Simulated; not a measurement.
Take ZnSe in the rock salt structure (space group Fm-3m, No. 225; a = 5.271 Å; a hypothetical phase, not in the database extracts checked; relaxed with 0.1 eV smearing) as the base. Axes: x, y, z lie along the cube axes.

Modification: tensile biaxial strain of 2.03 % in the plane normal to [001], as in epitaxy on a mismatched substrate; the out-of-plane cell vector and the atoms relax.

Levels (PAW): PBEsol (420 eV, scalar-relativistic without spin-orbit coupling); r2SCAN (500 eV, without spin-orbit coupling).

The geometry is relaxed with PBEsol.

| Property | Value |
|---|---|
| PBEsol pressure | -1.8 GPa |

With r2SCAN at the same geometry, the pressure grows by 2.0 GPa (-1.8 GPa → 0.2 GPa).

Single points use the geometry relaxed with PBEsol. Their cutoffs differ, which shifts pressures a little. Stability against distortions was not tested. The base started in Pnma and relaxed to Fm-3m at this level. The final runs are not spin-polarised.
